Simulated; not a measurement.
SiSn (model structure, started from the beta GaS type, P6₃/mmc, No. 194, 8 atoms in the cell): formation enthalpy by level of theory

Formation enthalpies are static-lattice values against beta-Sn (white tin) and diamond-type Si. No measured value is used here.

```tsv
level (code)	value (eV/atom)
PBE	___
PBEsol	0.245
PBE-D3(BJ)	0.252
```

What belongs in the gaps?


- PBE, value (eV/atom): 0.258

Density-functional levels without +SOC have no spin–orbit coupling, which shifts binding energies of heavy elements. PBE-D3(BJ): a distance lies near a switch of the dispersion term, which can move the cell. Each level is taken at its own relaxed cell. The program's density-functional and Hartree–Fock values are scalar-relativistic unless marked +SOC, with PAW data made under PBE.

A model structure was made by putting elements into a prototype or built by hand; it is no filed structure, need not be a known phase, and can be a saddle point held by its symmetry.
